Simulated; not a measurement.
## Defect calculation: Al vacancy + Mg on the Al site in fcc Al

The numbers are results of PBE, PAW (plane waves to 420 eV), not measurements. Cell and caveats: 108-site cell; 4×4×4 shifted k-points; start: the Al site; Al 2.86 Å away; energies good to tenths of an eV; the relaxation kept the symmetry of the starting site; relaxed from one start, so a lower configuration may exist.

Neighbours after relaxation, in Å: of the emptied site: Mg 2.73, Al 2.78, Al 2.78, Al 2.80, Al 2.81, Al 2.81, Al 2.81, Al 2.81 (the shell may go on); of the Mg atom: Al 2.84, Al 2.84, Al 2.84, Al 2.84, Al 2.88, Al 2.88, Al 2.94, Al 2.94 (the shell may go on).

Formation energies E_f are those of the neutral cell. Chemical conditions: impurity bounded by its compound with the host (Δμ(Al) = 0.00 eV, Δμ(Mg) = -0.035 eV, bounded by Mg17Al12 (I-43m); only phases computed here count, gases as isolated molecules at 0 K). Reference phases: Al: fcc Al, Mg: hcp Mg.

```tsv
charge	moment (μB)	point group	largest move off a lattice site (Å)	E_f, impurity bounded by its compound with the host (eV)
0	not spin-polarised	C2v	0.13	0.68
```

Point groups are those of the whole cell at tolerances of 0.03 and 0.1 Å ("near" where only the looser one holds); none is given for unsettled states.

All states together cost very roughly 40 core-minutes.
